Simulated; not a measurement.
Al: point defects

The reference is an 8-atom supercell of Al in the fcc (Cu type) structure (space group Fm-3m, No. 225; a = 3.991 Å) at its relaxed geometry.

One neutral defect a cell, atoms relaxed at fixed cell.

Computed with DFT with r2SCAN, PAW potentials and a 500 eV plane-wave cutoff, spin-orbit coupling left out, earlier PAW set.

```json
[
 {"case": "perfect supercell", "largest displacement of a host atom from its site in the perfect cell": "–", "pressure": "-0.3 GPa"},
 {"case": "Al vacancy", "largest displacement of a host atom from its site in the perfect cell": "0.00 Å", "pressure": "-1.9 GPa"},
 {"case": "Zn on a Al site", "largest displacement of a host atom from its site in the perfect cell": "0.00 Å", "pressure": "-0.9 GPa"},
 {"case": "Y on a Al site, symmetric start", "largest displacement of a host atom from its site in the perfect cell": "0.00 Å", "pressure": "12.0 GPa"},
 {"case": "Li interstitial (started 2.00 Å from the nearest host atom)", "largest displacement of a host atom from its site in the perfect cell": "0.15 Å", "pressure": "14.5 GPa"},
 {"case": "In on a Al site", "largest displacement of a host atom from its site in the perfect cell": "0.00 Å", "pressure": "7.2 GPa"}
]
```

The cell is small, so the values are those of an ordered compound at a high defect concentration; dilute-limit values will differ. Around the vacancy and the substituted atoms, every host atom sits midway between two periodic images of the defect, so the forces on it cancel by symmetry: the 0.00 Å comes from the cell, and in a larger cell the neighbours would move. The perfect supercell's -0.3 GPa comes from its k-mesh (7×7×7), which is coarser than the one that the lattice constant was relaxed on. Defects with a symmetric start kept the site's symmetry and may sit on a saddle; the others started slightly shaken. All final runs are without spin polarisation.
